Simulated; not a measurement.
A (111) superlattice of 4 double layers of BeS and 5 of BeSe (both in the zinc blende type), in-plane lattice that of BeS; the cell holds Be9S4Se5. The layers are 11.3 Å (BeS) and 15.3 Å (BeSe) thick, and the averaged potential energy of an electron has a slope of -1.3 MV/cm × e in BeS.

Level of theory: PBE (plane waves to 420 eV, PAW). Scalar-relativistic, without spin–orbit coupling. Its k-point mesh 9×9×1, Fermi–Dirac width 0.01 eV.

What slope does periodicity ask of BeSe, and what drop builds up across BeS?

The potential must return over a period, so the slope in BeSe is −(-1.3) × 11.3 / 15.3 = +1.0 MV/cm × e if the steps at the two interfaces cancel; the supercell shows +0.9. The drop across BeS is 0.15 eV.
